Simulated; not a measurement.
The complex W vacancy + Ag on the W site in bcc W (vacancy and Ag on nearest-neighbour sites, 2.76 Å apart before relaxation) and its isolated parts, neutral cells.

Computed with PBE, PAW (plane waves to 420 eV). Set-up: 54-site cell; 4×4×4 shifted k-points; no spin–orbit coupling; finite-size errors of tenths of an eV; the relaxation kept the symmetry of the starting site.

```json
[
 {"defect": "W vacancy", "charge": "0", "E_f, elements as references (eV)": "3.11"},
 {"defect": "Ag on the W site", "charge": "0", "E_f, elements as references (eV)": "2.25"}
]
```

Problem. Is the neutral complex bound, and by how much?

Solution. The complex has E_f = 4.93 eV: 3.11 + 2.25 − (4.93) = 0.43 eV, bound.
